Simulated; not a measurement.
Starting structure for Cu on the 1x1 (111) surface of fcc Al, one in a 2x2 cell, started at the site 'hollow Al-Al-Al over Al at depth 4.6 Å'.

```
CELL_PARAMETERS angstrom
      5.71619     0.00000     0.00000
     -2.85810     4.95037     0.00000
      0.00000     0.00000    26.50000
ATOMIC_POSITIONS crystal
  Al 0.16667 0.33333 0.36842
  Al 0.16667 0.83333 0.36842
  Al 0.66667 0.33333 0.36842
  Al 0.66667 0.83333 0.36842
  Al 0.33333 0.16667 0.45674
  Al 0.33333 0.66667 0.45674
  Al 0.83333 0.16667 0.45674
  Al 0.83333 0.66667 0.45674
  Al 0.00000 0.00000 0.54326
  Al 0.00000 0.50000 0.54326
  Al 0.50000 0.00000 0.54326
  Al 0.50000 0.50000 0.54326
  Al 0.16667 0.33333 0.63158
  Al 0.16667 0.83333 0.63158
  Al 0.66667 0.33333 0.63158
  Al 0.66667 0.83333 0.63158
  Cu 0.33333 0.16667 0.70705
```

All values below come from PBE (plane waves to 420 eV, PAW).

Model: 17-atom slab, 7.0 Å thick at the start under the adsorbate (thin: gaps and levels are the slab's own), 6x6x1 mesh, Fermi-Dirac 0.1 eV, dipole correction, 8 atoms held, the rest relaxed; start symmetry kept, larger cells not searched; no spin, no spin-orbit, no U, no dispersion correction. Held atoms (counted from 1): 1, 2, 3, 4, 5, 6, 7, 8.

### Question
Which atoms move most when this structure relaxes, how far, and what energy is gained?

### Answer
the energy falls by 0.16 eV. At the end it is bonded to 3 Al. In PBE it is, or lies within 0.03 eV of, the lowest of the starts that converged. Moves over a fifth of the largest (Å, atoms counted from 1):

```tsv
atom	Δx	Δy	Δz
Cu17	0.00	0.00	-0.27
Al13	-0.05	0.03	0.01
Al14	0.00	-0.05	0.01
Al15	0.05	0.03	0.01
```

Path of the relaxation:

```json
[
 {"step": "1", "E − E_final (eV)": "0.160", "largest force component (eV/Å)": "0.996"},
 {"step": "2", "E − E_final (eV)": "0.030", "largest force component (eV/Å)": "0.532"},
 {"step": "3", "E − E_final (eV)": "0.004", "largest force component (eV/Å)": "0.197"},
 {"step": "4", "E − E_final (eV)": "0.000", "largest force component (eV/Å)": "0.012"},
 {"step": "5", "E − E_final (eV)": "0.000", "largest force component (eV/Å)": "0.012"}
]
```
